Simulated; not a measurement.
Take BP in the zinc blende structure (space group F-43m, No. 216; a = 4.548 Å) as the base. Axes: x, y, z lie along the cube axes.

Computed with Kohn–Sham DFT with the PBE functional, run with PAW and 420 eV plane waves, without spin-orbit coupling.

Perturbation: tensor shear ε_xy = +0.57 % (engineering shear γ = 0.0114), atoms relaxed at fixed cell.

Predict the stress tensor and what it implies for the stiffness.

Stress of the strained cell less that of the base (GPa, compression positive):
```
   0.02   -2.10    0.00
  -2.10    0.02    0.00
   0.00    0.00    0.00
```

Then −Δσ/γ with γ = 2ε = 0.0114 gives relaxed-ion elastic constants: C66 ≈ 185 GPa.

Stability against distortions was not tested.
